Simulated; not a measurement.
# (Hf,Ce)O2: CeHfO₄

A 24-atom cell of (Hf,Ce)O2 started in the monoclinic (baddeleyite) structure, site fractions Hf 0.500, Ce 0.500, short-range order -0.29 among the nearest mixed sites of the first mixed sublattice (0 is random, a negative value favours unlike neighbours), space group P1 at the end, its cell sheared by up to 8° against the end member's.

Computed with PBE (plane waves to 420 eV, PAW). No spin–orbit coupling; the runs are not spin-polarised; PBE gaps are too small against experiment; cerium has no Hubbard term. Its k-point mesh 2×4×4, Fermi–Dirac width 0.01 eV.

volume per atom: 12.77 Å³
Ce–O bonds (within 1.22 times the sum of covalent radii): 2.369 Å on average, from 2.225 to 2.581 (32)
Hf–O bonds (within 1.22 times the sum of covalent radii): 2.173 Å on average, from 2.019 to 2.399 (27)
check of the structure type: not passed: over a tenth of the atoms count other neighbours than the ideal type within 1.2 times their shortest bond (scaled by covalent radii), so no mixing enthalpy is given
PBE gap over the mesh and listed points off it: 1.90 eV

```yaml
crystal:
  lattice:
    - [10.61946, -0.36314, -0.87433]
    - [-0.17243, 5.32599, 0.06742]
    - [0.32986, 0.07186, 5.39671]
  atoms:
    - { symbol: Hf, position: [0.12075, 0.50000, 0.68309] }
    - { symbol: Hf, position: [0.61655, 0.52611, 0.73328] }
    - { symbol: Ce, position: [0.36935, 0.49043, 0.23027] }
    - { symbol: Hf, position: [0.86084, 0.53968, 0.28622] }
    - { symbol: Ce, position: [0.36957, 0.98760, 0.74317] }
    - { symbol: Ce, position: [0.87860, 0.01341, 0.77822] }
    - { symbol: Hf, position: [0.11085, 0.02213, 0.25858] }
    - { symbol: Ce, position: [0.62497, 0.02116, 0.25242] }
    - { symbol: O, position: [0.04301, 0.24160, 0.93903] }
    - { symbol: O, position: [0.52042, 0.27716, 0.97190] }
    - { symbol: O, position: [0.49868, 0.76674, 0.00003] }
    - { symbol: O, position: [0.98872, 0.76509, 0.07564] }
    - { symbol: O, position: [0.50033, 0.74331, 0.51359] }
    - { symbol: O, position: [0.99582, 0.75677, 0.55160] }
    - { symbol: O, position: [0.99216, 0.27309, 0.43218] }
    - { symbol: O, position: [0.49630, 0.25614, 0.48422] }
    - { symbol: O, position: [0.25198, 0.65484, 0.91844] }
    - { symbol: O, position: [0.74175, 0.71490, 0.99170] }
    - { symbol: O, position: [0.27316, 0.14177, 0.06686] }
    - { symbol: O, position: [0.78835, 0.23452, 0.07993] }
    - { symbol: O, position: [0.23197, 0.24914, 0.52587] }
    - { symbol: O, position: [0.74433, 0.29916, 0.56504] }
    - { symbol: O, position: [0.23198, 0.75168, 0.42968] }
    - { symbol: O, position: [0.74955, 0.77356, 0.48903] }
```
